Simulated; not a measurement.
## Response to strain in CuI

The reference is CuI in the zinc blende structure (space group F-43m, No. 216).

```yaml
crystal:
  lattice:
    - [0.00000, 3.01140, 3.01140]
    - [3.01140, 0.00000, 3.01140]
    - [3.01140, 3.01140, 0.00000]
  atoms:
    - { symbol: Cu, position: [0.00000, 0.00000, 0.00000] }
    - { symbol: I, position: [0.25000, 0.25000, 0.25000] }
```

Cartesian axes are those of the cell as printed.

Strains are applied to the cell and any free atomic positions relax; under biaxial strain the out-of-plane vector relaxes too.

Method: r2SCAN/PAW, no spin-orbit coupling.

Candidates:
(a) biaxial strain −2.50 %, plane normal [111], relaxed out of plane
(b) biaxial strain −1.25 %, plane normal [111], relaxed out of plane
(c) biaxial strain −0.42 %, plane normal [111], relaxed out of plane

Q: Order them by out-of-plane strain, lowest first.

A: (c) biaxial strain −0.42 %, plane normal [111], relaxed out of plane (+0.32 %), (b) biaxial strain −1.25 %, plane normal [111], relaxed out of plane (+0.99 %), (a) biaxial strain −2.50 %, plane normal [111], relaxed out of plane (+2.02 %)

No phonon test of stability was made. The final runs are not spin-polarised.
